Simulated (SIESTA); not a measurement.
A user runs SIESTA on a (001) slab of Mg(TiS3)2 (cut from a parent of space group no. 6; 9 atoms in the cell) and asks whether the run is sound. The aim is a self-consistent single point with DFT, GGA PBE, numerical atomic orbitals TZP, PseudoDojo PBE standard norm-conserving potentials (rewritten from UPF to PSML).

Cell that was meant: a = 3.4423 Å, b = 5.0353 Å, c = 17.6990 Å, α = 90.00°, β = 90.00°, γ = 90.00°.

Part of the input:

```

XC.functional                GGA
XC.authors                   PBE
PAO.BasisSize                SZ
PAO.EnergyShift              0.01 Ry
MeshCutoff                   300 Ry
%block kgrid.MonkhorstPack
```

Output, abridged:

```
reinit: Reading from file input.fdf

reinit: System Name: MgTi2S6
reinit: System Label: MgTi2S6

   [... lines left out ...]
        0.000000    5.035270    0.000000
        0.000000    0.000000   17.699000

outcell: Cell vector modules (Ang)   :    3.442300    5.035270   17.699000
outcell: Cell angles (23,13,12) (deg):     90.0000     90.0000     90.0000
outcell: Cell volume (Ang**3)        :    306.7752
new_DM -- step:     1
Initializing Density Matrix...

Attempting to read DM from file... Failed...
DM filled with atomic data:

InitMesh: MESH = 36 x 54 x 192 = 373248
InitMesh: Mesh cutoff (required, used) =   300.000   302.280 Ry

stepf: Fermi-Dirac step function
        iscf     Eharris(eV)        E_KS(eV)     FreeEng(eV)     dDmax    Ef(eV) dHmax(eV)
   scf:    1    -6417.556203    -6565.520997    -6565.626060  1.831919 -2.177059 46.599704
   scf:    2      388.201020    -4506.219256    -4506.370401  1.991907 -4.612133272.502043
   scf:    3    -6610.095152    -6630.106615    -6630.346746  1.876500 -3.258173  4.734964
   scf:    4    -6603.069276    -6623.079336    -6623.379402  0.604736 -3.187893 18.931215
   scf:    5    -6610.364262    -6624.991726    -6625.304671  0.529140 -3.186941 16.935681
   [... 11 lines left out ...]
   scf:   17    -6631.455138    -6631.455143    -6631.778396  0.000063 -2.460069  0.002578
   scf:   18    -6631.455142    -6631.455143    -6631.778396  0.000034 -2.459985  0.001690
   scf:   19    -6631.455148    -6631.455145    -6631.778396  0.000034 -2.459947  0.001375
   scf:   20    -6631.455138    -6631.455142    -6631.778396  0.000016 -2.459882  0.000473
SCF Convergence by DM+H criterion
max |DM_out - DM_in|         :     0.0000156109
max |H_out - H_in|      (eV) :     0.0004732613
SCF cycle converged after 20 iterations

Using DM_out to compute the final energy and forces

siesta: E_KS(eV) =            -6631.4551

siesta: E_KS - E_eggbox =     -6631.4551

siesta: Atomic forces (eV/Ang):
     1   -0.000000   -0.038333    1.111552
     2   -0.000000   -0.032061    2.340090
     3    0.000000   -0.071289   -0.097736
     4    0.000000   -0.860498   -0.368321
     5   -0.000000   -1.007832   -0.146569
     6   -0.000000    0.091195   -0.343683
     7    0.000000    0.053304   -1.974706
     8    0.000000    1.084044   -0.113034
     9   -0.000000    0.804992   -0.354874
   Tot   -0.000000    0.023523    0.052719
   [... lines left out ...]
siesta: FreeEng =     -6631.778396
siesta: Cell volume =        306.775173 Ang**3
siesta:          -0.45910316          9.10793363  kBar
   [... lines left out ...]
     3     0.941143   11.058857  Ti
     4    -0.469178    6.469178  S
     5    -0.399053    6.399053  S
     6    -0.418356    6.418356  S
     7    -0.627953    6.627953  S
     8    -0.413200    6.413200  S
     9    -0.465848    6.465848  S
 Total     0.000000

siesta: Electric dipole (a.u.)  =   -0.000000    0.000000   -3.448033
siesta: Electric dipole (Debye) =   -0.000000    0.000000   -8.764027
```

Question: Is anything amiss in this input, and did it matter?

Answer: The run is not sound. The fault is a minimal basis. One orbital a valence shell has little freedom to describe bonding. To fix it, use a double-zeta basis with polarisation or better. The run converged in 20 iterations without an error; against the sound input the largest force goes from 2.685 to 2.340 eV/Å.

An input that runs soundly differs in these lines (not the only fix; some lines may just follow from the change or write a value another way):
```diff
-PAO.BasisSize                SZ
+PAO.BasisSize                TZP
```

With that input, the run converged in 17 iterations: free energy E − TS -6643.5603 eV; Fermi level (on the code's own zero) -4.02 eV; pressure averaged over the cell with its vacuum -2.47 GPa; largest force (vector length) 2.685 eV/Å (DFT, GGA PBE, numerical atomic orbitals TZP, PseudoDojo PBE standard norm-conserving potentials (rewritten from UPF to PSML)).

On the sound input: the starting cell comes from a database of computed structures (which also holds hypothetical and non-ambient phases and stackings), without a prior relaxation at this level. The slab is cut from that crystal, and its faces are unrelaxed. Spin polarisation is off, so a magnetic state, if there is one, cannot be reached. Values carry the incompleteness of an atom-centred basis. Forces in this geometry exceed 1 eV/Å. The slab has a large dipole along its normal and neither input sets a dipole correction, so the periodic images put a spurious field across it. This field differs between the two basis sets and affects the forces and the Fermi level, so the change in the largest force is not due to the basis alone; add a dipole correction before using these values.
